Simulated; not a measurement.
The reference is WC (space group P-6m2, No. 187; a = 2.898 Å, c = 2.828 Å).

The other end (x = 1) is WGe (space group P-6m2, No. 187; a hypothetical phase, not in the database extracts checked): 15.61 Å³/atom, gap zero; this end may not be an ambient phase.

Computed with Kohn–Sham DFT with the PBEsol functional, run with PAW and 420 eV plane waves, scalar-relativistic without spin-orbit coupling.

Perturbation: Ge replaces 75.0 % of the C, ordered in a cell of 8 atoms (starting symmetry Imm2) and fully relaxed.

Tabulated Pauling electronegativity and covalent radius: C 2.55, 0.76 Å; Ge 2.01, 1.20 Å.

Starting cell:

```
CELL_PARAMETERS angstrom
     -3.23317     0.00000     0.00000
      0.00000    -5.60002     0.00000
      1.61659     2.80001     6.30852
ATOMIC_POSITIONS crystal
  W  0.00000 0.00000 0.00000
  W  0.50000 0.50000 0.00000
  W  0.75000 0.75000 0.50000
  W  0.25000 0.25000 0.50000
  Ge 0.62500 0.95833 0.25000
  Ge 0.12500 0.45833 0.25000
  C  0.37500 0.70833 0.75000
  Ge 0.87500 0.20833 0.75000
```

Q: What does the calculation give for the mean first-shell distances and mixing energy after the change?

A: The mean first-shell distances comes out as C–W 2.240 Å (end compound 2.191 Å), Ge–W 2.574 Å (end compound 2.562 Å); the mixing energy comes out as +0.18 eV/atom (to 0.01 eV only: unlike meshes or grids) (against an end that may be hypothetical).

Each cell is one ordered arrangement of few atoms, which overstates ordering effects compared with a random alloy. Stability against distortions was not tested. The final runs are not spin-polarised.
